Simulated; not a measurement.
CdO (model structure, started from the alpha GeTe type, Fm-3m, No. 225, 2 atoms in the cell) was calculated with HSE06 (plane waves, PAW).

Numerical settings: plane-wave cutoff 500 eV, 10×10×10 k mesh, Fermi–Dirac smearing 0.05 eV, scalar-relativistic PAW data made under PBE.

Cell (relaxed with r²SCAN):

Space group Fm-3m (No. 225); a = b = c = 4.706 Å, α = β = γ = 90.00°

| atom | site | symmetry | x | y | z |
|---|---|---|---|---|---|
| Cd | 4a | m-3m | 0.0000 | 0.0000 | 0.0000 |
| O | 4b | m-3m | 0.5000 | 0.5000 | 0.5000 |
(The calculation used a cell of 2 atoms; values per cell refer to that cell.)

**Question.** Give the computed band gap.

**Answer.** 
* **band gap**: 0.90 eV (on the SCF k mesh)

Note: exact exchange on metals is sensitive to the k mesh and can open a false gap.

Spin–orbit coupling is not included.

Static lattice: no zero-point or thermal effects.

Computing time: around 3 core-minutes (rough).

A model structure was made by putting elements into a prototype or built by hand; here it ended with the formula and space group of a phase in our tables.

The program is an electronic-structure code.
